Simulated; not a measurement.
MgTe (P6_3mc), PBEsol with spin-orbit coupling, rigid bands. Condition of this run: spin-orbit coupling switched on. Band gap 2.13 eV, N_c = 1.82e18 cm⁻³ and N_v = 4.14e19 cm⁻³ at 300 K, conductivity masses along z (a = (4.56, 0.00, 0.00) Å; b = (-2.28, 3.95, 0.00) Å; c = (0.00, 0.00, 7.41) Å) of 0.161 mₑ (electrons) and 0.889 mₑ (holes). Take k_BT = 0.02585 eV.

**Question.** What thermal injection velocity √(2k_BT/πm) limits a ballistic channel along the direction named?

**Answer.** 1.34e7 cm/s for electrons and 5.71e6 cm/s for holes, a ratio of √(m_h/m_e) = 2.35, for dilute carriers.

**Question.** What built-in voltage has an abrupt junction with N_A = 1e16 and N_D = 1e17 cm⁻³, all dopants ionised?

**Answer.** V_bi = E_g/e − (k_BT/e) ln(N_c N_v/(N_A N_D)) = 2.13 − 0.02585 × 11.23 = 1.84 V, for the computed gap.

**Question.** Find the intrinsic carrier density and the intrinsic Fermi level.

**Answer.** n_i = √(N_c N_v) exp(−E_g/2k_BT) = 8.68e18 × exp(−41.20) = 1.1e1 cm⁻³. The level lies (k_BT/2) ln(N_v/N_c) = 40 meV from mid-gap (positive towards the conduction band). Each 0.1 eV added to the gap lowers n_i by a factor of 6.9.

Rigid bands with the computed gap; masses take one relaxation time for all states.
